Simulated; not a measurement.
# Response to strain in Li2Se

Consider Li2Se in the anti-fluorite structure (space group Fm-3m, No. 225; a = 5.945 Å). Axes: x, y, z lie along the cube axes.

Strains are applied to the cell and any free atomic positions relax; under biaxial strain the out-of-plane vector relaxes too.

All numbers come from an electronic-structure code, PBEsol, PAW, cutoff 420 eV, no spin-orbit coupling.

```csv
"biaxial strain, plane normal [111], relaxed out of plane (%)",out-of-plane strain (%)
0,0.00
0.42,-0.18
0.83,-0.36
1.25,-0.54
1.67,?
2.08,-0.90
2.5,-1.08
```

### Question
Fit ε⊥ = −νε + γε² (strains in %) to the rows shown and predict the withheld row.

### Answer
Least squares on the printed values gives ν = 0.43 (the biaxial Poisson response) and γ = 0.000 (largest residual 0.00 %); this predicts -0.72 %, and the run gives -0.73 %, in agreement.

No phonon test of stability was made.
